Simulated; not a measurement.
# (BaTiO3)4/(SrSnO3)4 cubic perovskite (001) superlattice on BaTiO3 (BaTiO3 and SrSnO3 held in this type, which need not be the stable form; untilted, as the cell's symmetry holds it, where a distortion can lie lower)

A (001) superlattice of 4 unit cells of BaTiO3 and 4 of SrSnO3 (both in the cubic perovskite type), in-plane lattice that of BaTiO3; the cell holds Ba4O24Ti4Sr4Sn4 (BaTiO3 and SrSnO3 held in this type, which need not be the stable form; untilted, as the cell's symmetry holds it, where a distortion can lie lower). Offsets are the edge of SrSnO3 less that of BaTiO3.

Values marked by level come from PBE (plane waves to 420 eV, PAW); HSE06 (plane waves to 420 eV, PAW). Geometries and values that name no level are of the first. Scalar-relativistic, without spin–orbit coupling; the runs are not spin-polarised. Its k-point mesh 6×6×1, Fermi–Dirac width 0.01 eV. HSE06 ran on meshes of its own (5×5×5); its edges and gaps are taken over the mesh and over extra points off it, mostly where PBE has its edges.

The period is 32.91 Å, the in-plane lattice vector is 4.019 Å and the strain of bulk SrSnO3 held on this lattice, in plane and along the normal is -2.13 %, then +1.25 %. The PBE gap of the superlattice over the mesh and listed points off it is 1.45 eV and the slope of the mean potential energy in BaTiO3 is -3.5 MV/cm × e. The slope of the mean potential energy in SrSnO3 is +2.3 MV/cm × e and the valence offset, SrSnO3 less BaTiO3 (PBE) is -0.11 eV. The valence offset, SrSnO3 less BaTiO3 (HSE06 edges on the PBE line-up) is -0.28 eV, the conduction offset, SrSnO3 less BaTiO3 (HSE06 edges on the PBE line-up) is -0.36 eV and the alignment (HSE06 edges on the PBE line-up) comes out as type II (staggered). Both layers relaxed to a polar state, with the cations shifted along the normal against the oxygens, while the bulk edges behind the offsets are those of non-polar cells. The slopes shift the edges across each layer by more than the offsets themselves, so the offsets and the type II label are nominal and the local alignment varies with the position in the layers.

```
CELL_PARAMETERS angstrom
      4.01929     0.00000     0.00000
      0.00000     4.01929     0.00000
      0.00000     0.00000    32.90966
ATOMIC_POSITIONS crystal
  Ba 0.00000 0.00000 0.00347
  O  0.50000 0.50000 0.00118
  Ti 0.50000 0.50000 0.06530
  O  0.50000 0.00000 0.06287
  O  0.00000 0.50000 0.06287
  Ba 0.00000 0.00000 0.12554
  O  0.50000 0.50000 0.12310
  Ti 0.50000 0.50000 0.18878
  O  0.50000 0.00000 0.18604
  O  0.00000 0.50000 0.18604
  Ba 0.00000 0.00000 0.24850
  O  0.50000 0.50000 0.24631
  Ti 0.50000 0.50000 0.31202
  O  0.50000 0.00000 0.30926
  O  0.00000 0.50000 0.30926
  Ba 0.00000 0.00000 0.37187
  O  0.50000 0.50000 0.36951
  Ti 0.50000 0.50000 0.43497
  O  0.50000 0.00000 0.43290
  O  0.00000 0.50000 0.43290
  Sr 0.00000 0.00000 0.49349
  O  0.50000 0.50000 0.49123
  Sn 0.50000 0.50000 0.55644
  O  0.50000 0.00000 0.55187
  O  0.00000 0.50000 0.55187
  Sr 0.00000 0.00000 0.62268
  O  0.50000 0.50000 0.61849
  Sn 0.50000 0.50000 0.68334
  O  0.50000 0.00000 0.67943
  O  0.00000 0.50000 0.67943
  Sr 0.00000 0.00000 0.74997
  O  0.50000 0.50000 0.74554
  Sn 0.50000 0.50000 0.81043
  O  0.50000 0.00000 0.80655
  O  0.00000 0.50000 0.80655
  Sr 0.00000 0.00000 0.87663
  O  0.50000 0.50000 0.87263
  Sn 0.50000 0.50000 0.93774
  O  0.50000 0.00000 0.93300
  O  0.00000 0.50000 0.93300
```
